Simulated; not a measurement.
**AlAs (zinc blende type) under epitaxial strain on (111)**

In-plane vectors held, the normal and the atoms relaxed at PBE; strains carry about 0.1 % of mesh error. Materials are held in the type named, stable or not.

Levels used, each named beside its values: PBE (plane waves to 420 eV, PAW); PBE with spin-orbit coupling (plane waves to 420 eV, PAW); HSE06 (plane waves to 420 eV, PAW); HSE06 with spin-orbit coupling (plane waves to 420 eV, PAW). Geometries and values that name no level are of the first. Values not marked SOC have no spin–orbit coupling; PBE gaps are too small against experiment. HSE06 ran on meshes of its own (6×6×2); its edges and gaps are taken over the mesh and over extra points off it, mostly where PBE has its edges.

| in-plane lattice of | strain a1 (%) | strain a2 (%) | strain along the normal (%) | PBE gap (eV) | HSE06 gap (eV) | HSE06+SOC gap (eV) |
|---|---|---|---|---|---|---|
| GaP | -3.88 | -3.88 | +2.02 | 1.11 | 1.73 | 1.62 |
| AlP | -3.84 | -3.84 | +2.00 | 1.11 | 1.74 | – |
| GaAs | +0.31 | +0.31 | -0.16 | 1.49 | 2.11 | 2.02 |
| Ge | +0.60 | +0.60 | -0.28 | 1.47 | 2.10 | 2.02 |
| InP | +4.04 | +4.04 | -1.83 | 1.01 | 1.79 | 1.75 |
| InAs | +8.01 | +8.01 | -3.35 | 0.48 | 1.12 | 1.07 |
